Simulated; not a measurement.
How far to go with shifted k-point meshes: KNbO3 (P4mm, 5 atoms in the cell)

```
KNbO3
1.0
    4.03303     0.00000     0.00000
    0.00000     4.03303     0.00000
    0.00000     0.00000     4.13084
K Nb O
1 1 3
Direct
  0.50000   0.50000   0.51205
  0.00000   0.00000   0.01492
  0.50000   0.00000   0.97414
  0.00000   0.50000   0.97414
  0.00000   0.00000   0.47165
```

Method: PBE (plane waves, PAW).

Base settings: basis.ecutwfc = 420 eV; kpoints.mp_grid.grid = 6 6 6; hamiltonian.xc = pbe; hamiltonian.pseudopotentials = {kind: paw} (the program's default PAW files); scf.occupations.method = fermi_dirac; scf.occupations.width = 0.01 eV.

In this ladder: kpoints.mp_grid.shift = 0.5 0.5 0.5.

Shifted meshes do not hold Γ, so a gap read on them misses any band edge there.

Only quantities that move along the ladder and can be compared are tabulated.

The count of work is k-points × plane waves × bands × iterations; it is no time. 

The starting cell comes from a database of computed structures (which also holds hypothetical and non-ambient phases and stackings), without a prior relaxation at this level. Its lattice was rescaled by up to half a per cent. One atom was moved a little off its site on purpose. The program's pressure includes its estimate of the finite-basis (Pulay) stress.

Steps (kpoints.mp_grid.grid): 2 2 2; 3 3 3; 4 4 4; 5 5 5; 6 6 6; 7 7 6; 7 7 7; 8 8 8; 9 9 9; 10 10 9; 11 11 10; 12 12 12; 13 13 13; 14 14 14; 16 16 16; 18 18 17.

Problem. What is the coarsest kpoints.mp_grid.grid that holds the free energy within 2 meV/atom of the last step, with all finer ones?

Solution. 4 4 4, at 0.015 of the last step's count of work; the step before is off by 11 meV/atom.

Problem. What is the coarsest kpoints.mp_grid.grid that holds the forces within 0.01 eV/Å of the last step, with all finer ones?

Solution. 6 6 6, at 0.044 of the last step's count of work; the step before is off by 0.016 eV/Å.

```csv
kpoints.mp_grid.grid,free energy less the last step's (meV/atom),pressure (GPa),largest difference of a force vector from the last step's (eV/Å),gap on the mesh (eV),count of work / last
2 2 2,-87.99,-3.25,1.853,4.117,0.0028
3 3 3,-11.37,-2.77,0.481,2.646,0.015
4 4 4,-1.43,-2.72,0.104,2.494,0.015
5 5 5,-0.15,-2.73,0.016,2.052,0.044
6 6 6,0.00,-2.73,0.001,2.031,0.044
7 7 6,-0.05,-2.73,0.001,1.835,0.074
7 7 7,-0.03,-2.73,0.001,1.831,0.099
8 8 8,0.00,-2.73,0.000,1.834,0.099
9 9 9,0.00,-2.73,0.000,1.725,0.19
10 10 9,0.00,-2.73,0.000,1.735,0.19
11 11 10,0.00,-2.73,0.000,1.668,0.26
12 12 12,-0.01,-2.73,0.000,1.677,0.31
13 13 13,0.00,-2.73,0.000,1.632,0.48
14 14 14,0.00,-2.73,0.000,1.642,0.48
16 16 16,0.00,-2.73,0.000,1.618,0.71
18 18 17,0.00,-2.73,0.000,1.602,1.0
```

The gap on the mesh falls almost steadily as the mesh gets denser, and is still falling at the last step, long after the free energy and forces have settled.

Keys are those of the program.
